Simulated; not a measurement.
Starting structure for the (115) surface of silicon, 2 pairs of surface atoms bonded, OH on every dangling bond (bottom of the slab: built like the top, H on every dangling bond, free).

```
CELL_PARAMETERS angstrom
      7.73575     0.00000     0.00000
      1.93394    10.04903     0.00000
      0.00000     0.00000    32.50000
ATOMIC_POSITIONS crystal
  Si 0.10077 0.00000 0.29618
  Si 0.39923 0.00000 0.29618
  Si 0.44444 0.22222 0.32047
  Si 0.94444 0.22222 0.32047
  Si 0.19336 0.62963 0.32857
  Si 0.49182 0.62963 0.32857
  Si 0.53704 0.85185 0.35286
  Si 0.03704 0.85185 0.35286
  Si 0.18519 0.25926 0.36096
  Si 0.68519 0.25926 0.36096
  Si 0.62963 0.48148 0.38525
  Si 0.12963 0.48148 0.38525
  Si 0.27778 0.88889 0.39335
  Si 0.77778 0.88889 0.39335
  Si 0.72222 0.11111 0.41764
  Si 0.22222 0.11111 0.41764
  Si 0.37037 0.51852 0.42574
  Si 0.87037 0.51852 0.42574
  Si 0.81481 0.74074 0.45003
  Si 0.31481 0.74074 0.45003
  Si 0.46296 0.14815 0.45813
  Si 0.96296 0.14815 0.45813
  Si 0.90741 0.37037 0.48243
  Si 0.40741 0.37037 0.48243
  Si 0.55556 0.77778 0.49052
  Si 0.05556 0.77778 0.49052
  Si 0.00000 0.00000 0.51482
  Si 0.50000 0.00000 0.51482
  Si 0.64815 0.40741 0.52291
  Si 0.14815 0.40741 0.52291
  Si 0.09259 0.62963 0.54721
  Si 0.59259 0.62963 0.54721
  Si 0.74074 0.03704 0.55531
  Si 0.24074 0.03704 0.55531
  Si 0.18519 0.25926 0.57960
  Si 0.68519 0.25926 0.57960
  Si 0.83333 0.66667 0.58770
  Si 0.33333 0.66667 0.58770
  Si 0.27778 0.88889 0.61199
  Si 0.77778 0.88889 0.61199
  Si 0.92593 0.29630 0.62009
  Si 0.42593 0.29630 0.62009
  Si 0.26960 0.51852 0.64438
  Si 0.97114 0.51852 0.64438
  Si 0.01852 0.92593 0.65248
  Si 0.51852 0.92593 0.65248
  Si 0.36219 0.14815 0.67677
  Si 0.06373 0.14815 0.67677
  H  0.05354 0.97582 0.25309
  H  0.45856 0.97582 0.25309
  H  0.42130 0.31479 0.28505
  H  0.92130 0.31479 0.28505
  H  0.14613 0.60545 0.28548
  H  0.55115 0.60545 0.28548
  O  0.32609 0.54744 0.69592
  H  0.23541 0.59307 0.71430
  O  0.90019 0.54744 0.69592
  H  0.96997 0.59071 0.71452
  O  0.04620 0.81522 0.69484
  H  0.03876 0.85160 0.72252
  O  0.54620 0.81522 0.69484
  H  0.53876 0.85160 0.72252
  O  0.41868 0.17707 0.72831
  H  0.32800 0.22270 0.74669
  O  0.99278 0.17707 0.72831
  H  0.06256 0.22034 0.74691
```

All values below come from PBE (plane waves to 420 eV, PAW).

Model: 66-atom slab, 16.0 Å thick at the start with caps and adatoms, 4x3x1 mesh, Fermi-Dirac 0.025 eV, dipole correction, 8 atoms held, the rest relaxed; no symmetry held; no spin, no spin-orbit, no U. Held atoms (counted from 1): 21, 22, 23, 24, 25, 26, 27, 28.

Task: Which atoms move most when this structure relaxes, how far, and what energy is gained?

Result: the energy falls by 3.22 eV; like top atoms buckled by 0.5 Å. It is one candidate, not shown to be the stable structure of the face. Moves over a fifth of the largest (Å, atoms counted from 1):

```csv
atom,Δx,Δy,Δz
H56,1.52,0.43,-0.93
H60,0.64,-1.09,-0.95
H66,-1.05,0.57,-0.76
H58,-0.37,0.43,-0.53
H62,0.33,-0.33,-0.33
O55,0.06,0.39,-0.35
```

Path of the relaxation:

```
step  E − E_final (eV)  largest force component (eV/Å)
----  ----------------  ------------------------------
1                3.215                           2.092
7                0.211                           0.120
14               0.069                           0.095
20               0.036                           0.067
27               0.023                           0.460
34               0.010                           0.059
41               0.003                           0.168
47               0.000                           0.011
```
